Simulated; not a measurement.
# SnGe (model structure, started from the wurtzite type, P6₃mc, No. 186, 4 atoms in the cell): properties by level of theory

```
level (code)         lattice parameter a (Å)  lattice parameter c (Å)  enthalpy of formation (eV/atom)
-------------------  -----------------------  -----------------------  -------------------------------
PBE                           4.379                    7.212                            0.024
PBEsol                        4.310                    7.094                            0.059
PBE-D3(BJ)                    4.329                    7.133                            0.069
```

The program's density-functional and Hartree–Fock values are scalar-relativistic unless marked +SOC, with PAW data made under PBE.

Computed values are for the static lattice. Enthalpies of formation are taken from β-Sn and diamond-type Ge, each at the same level; α-Sn as the reference would give other values.

A model structure was made by putting elements into a prototype or built by hand; it is no filed structure, need not be a known phase, and can be a saddle point held by its symmetry.

The program is a code for electronic structure.
